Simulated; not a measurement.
Consider SiC in the zinc blende structure (space group F-43m, No. 216; a = 4.356 Å). Axes: x, y, z lie along the cube axes.

Level of theory: plane-wave PAW DFT at the r2SCAN level (unnamed code 500 eV), no SOC.

For the base:

- Band gap: 1.71 eV
- Shortest interatomic distance: 1.886 Å
- Smallest direct gap: 5.05 eV

Modification: a free-standing slab of 4 layers (8 atoms, 2 a layer) is cut normal to [110], with 15 Å of vacuum and the in-plane cell held at bulk.

Question: What does the calculation give for the band gap after the change?

Answer: The band gap falls by 0.77 eV to 0.94 eV.

Question: Predict the new excess energy per area of both faces.

Answer: The excess energy per area of both faces (slab less bulk energy over the cell's area: twice a surface energy) is 6.26 J/m².

Question: Estimate the effect on the shortest interatomic distance.

Answer: The shortest interatomic distance falls by 0.1117 Å (1.886 Å → 1.775 Å).

Question: Estimate the effect on the change of the spacing d12 from its bulk value of 1.540 Å.

Answer: The change of the spacing d12 from its bulk value of 1.540 Å amounts to -11.9 %.

Question: Estimate the effect on the smallest direct gap.

Answer: The smallest direct gap falls by 3.82 eV (5.05 eV → 1.23 eV).

The excess energy carries the mismatch between the slab's and the bulk's meshes. Whether these cells are dynamically stable was not tested.
